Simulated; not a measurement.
# Carrier properties of PbI2 (R-3m)

Here is the system:

```
PbI2
1.0
    2.29728     1.32634     7.16670
   -2.29728     1.32634     7.16670
    0.00000    -2.65267     7.16670
Pb I
1 2
Cartesian
  0.00000   0.00000   0.00000
  0.00000   0.00000  16.20327
  0.00000   0.00000   5.29682
```

All values below come from r2SCAN+D4 with spin-orbit coupling, rigid bands (plane waves, PAW). Geometry: cell and atoms relaxed with r2SCAN+d4.

* **band gap**: 1.83 eV
* **electron conductivity mass (300 K, dilute)**: 0.33 (x), 0.33 (y), 8.0 (z) mₑ
* **hole conductivity mass (300 K, dilute)**: 1.17 (x), 1.17 (y), 0.91 (z) mₑ
* **effective density of states N_c (300 K)**: 1.8e19 cm⁻³
* **effective density of states N_v (300 K)**: 2.5e19 cm⁻³
* **density-of-states mass, electrons**: 0.80 mₑ
* **density-of-states mass, holes**: 0.99 mₑ
* **Seebeck coefficient, n-type 1e19 cm⁻³, 300 K**: -251 μV/K
* **best n-type power factor at 300 K for τ = 10 fs (best axis; densities from 1e16 to 1e21 cm⁻³ tried, whether or not they can be reached)**: 9.1 μW/(cm·K²) at 1e20 cm⁻³
* **Seebeck coefficient, p-type 1e19 cm⁻³, 300 K**: 321 μV/K

Rigid bands; masses and Seebeck coefficients take one relaxation time τ for all states and one kind of carrier; polarons and phonon drag are left out. Geometry: cell and atoms relaxed with r2SCAN+D4.

Formula and space group known from diffraction (Crystallography Open Database), not checked to be the room-temperature form: PbI2 (R-3m).
